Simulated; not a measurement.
Results of r²SCAN (PAW) for SiF4 (I-43m, No. 217).

The input as run:

Input:
```yaml
crystal:
  lattice:
    - [-2.7190324591, 2.7190324591, 2.7190324591]
    - [2.7190324591, -2.7190324591, 2.7190324591]
    - [2.7190324591, 2.7190324591, -2.7190324591]
  atoms:
    - { symbol: Si, position: [0.0, 0.0, 0.0] }
    - { symbol: F, position: [0.6641107615, 0.6641107615, 0.6641107615] }
    - { symbol: F, position: [0.0, 0.0, 0.3358892385] }
    - { symbol: F, position: [0.0, 0.3358892385, 0.0] }
    - { symbol: F, position: [0.3358892385, 0.0, 0.0] }
basis:
  ecutwfc: 560
  ecutrho_ratio: 4
  xc_grid: 3
kpoints:
  mp_grid: { grid: [10, 10, 10] }
hamiltonian:
  xc: r2scan
  dispersion: none
  pseudopotentials: { kind: paw }
scf:
  occupations: { method: fermi_dirac, width: 0.01 }
output:
  forces: true
  stress: true
  eigenvalues: true
relax:
  f_tol: 0.004
  escape_saddle: false
  max_steps: 80
```

The run printed, among other lines:

```
WARN output.stress: scf.convergence.dr2_threshold = 1.6e-8 eV (the default of a walk held to its f_tol) is looser than the 5e-10 eV advised for a printed …
Relaxation: its limit of steps is 80 (relax.max_steps)
Crystal: 5 atoms, lattice volume = 80.409 Å³
Basis set: ecut = 560 eV, 2491 PW (Γ), exchange–correlation on 120×120×120 points (27 copies of the dense FFT grid, shifted against one another)
Bands: 21, of which v1, the nominal top of the filled ones, is band 16 counted from 1 (15 counted from 0)
Symmetry: 24 space group operations
Space group: I-43m (ITA 217), of the structure as read, at distance tolerance 4.3e-5 Å
k-points: 47 of 1000 (time reversal used)
Functional: x = r2scan, c = r2scan; τ floored in thin density (d = 2e-4 eV/Å³)
SCF iter   1: F=—  HF=-3883.286052 eV  |F-HF|=—  |Δ(HF+E_count)|=         —  Δρ=8.84e-3  dr2=6.35e-2  dr2_τ=2.85e-1
SCF iter   2: F=—  HF=-3883.370062 eV  |F-HF|=—  |Δ(HF+E_count)|=   8.40e-2  Δρ=4.36e-3  dr2=7.64e-3  dr2_τ=1.43e-3
  ...
SCF 1 converged in 6 iterations: F = -3883.368993 eV  dr2 = 1.74e-7
Crystal: 5 atoms, lattice volume = 80.409 Å³
Initial density: handed on by an earlier stage of this run
  ...
SCF 4 converged in 4 iterations: F = -3883.402807 eV  dr2 = 1.93e-9
relax step   4: F+E_penalty+E_count = -3883.40280723 eV  Δ(F+E_penalty+E_count) = -3.841e-7 eV  max|allowed force component| = 1.322e-2 eV/Å  Δτ_max = 0.0000 Å  (4 SCF iters, accepted)
Crystal: 5 atoms, lattice volume = 80.409 Å³
SCF 5 converged in 4 iterations: F = -3883.402829 eV  dr2 = 1.26e-8
relax step   5: F+E_penalty+E_count = -3883.40282856 eV  Δ(F+E_penalty+E_count) = -2.133e-5 eV  max|allowed force component| = 4.728e-3 eV/Å  Δτ_max = 0.0007 Å  (4 SCF iters, accepted)
Crystal: 5 atoms, lattice volume = 80.409 Å³
SCF 6 converged in 3 iterations: F = -3883.402832 eV  dr2 = 7.54e-9
relax step   6: F+E_penalty+E_count = -3883.40283171 eV  Δ(F+E_penalty+E_count) = -3.155e-6 eV  max|allowed force component| = 2.264e-5 eV/Å  Δτ_max = 0.0002 Å  (3 SCF iters, accepted)
Crystal: 5 atoms, lattice volume = 80.409 Å³
SCF iter   1: F=—  HF=-3883.402832 eV  |F-HF|=—  |Δ(HF+E_count)|=         —  Δρ=4.33e-6  dr2=7.54e-9  dr2_τ=1.98e-9
SCF iter   2: F=-3883.402832 eV  HF=-3883.402832 eV  |F-HF|=2.89e-10  |Δ(HF+E_count)|=  5.28e-11  Δρ=1.65e-6  dr2=8.51e-10  dr2_τ=1.08e-10
SCF 7 converged in 2 iterations: F = -3883.402832 eV  dr2 = 8.51e-10
SCF converged after 2 iterations
Free energy (F): -3883.402832 eV
Internal energy: -3883.402832 eV  (E = F + TS)
E sigma→0 (E₀):  -3883.402832 eV
Fermi energy:    0.598301 eV
--- Forces (eV/Å), atoms counted from 1 ---
  atom   1  Si    -0.00000000    -0.00000000     0.00000000
  atom   2  F      0.00001118     0.00001118     0.00001118
  atom   3  F     -0.00001118    -0.00001118     0.00001118
  atom   4  F     -0.00001118     0.00001118    -0.00001118
  atom   5  F      0.00001118    -0.00001118    -0.00001118
--- Stress (GPa, compression-positive) ---
       -0.255234       0.000000      -0.000000
        0.000000      -0.255234       0.000000
        0.000000       0.000000      -0.255234
  P = ⅓ Tr σ = -0.2552 GPa (-2.552 kbar)
```

The cell is one volume of an energy–volume scan, off the minimum.

The PAW data were made under PBE.

Note: the relaxation could not lower the start's symmetry, so the cell can be a saddle point above a distorted one.
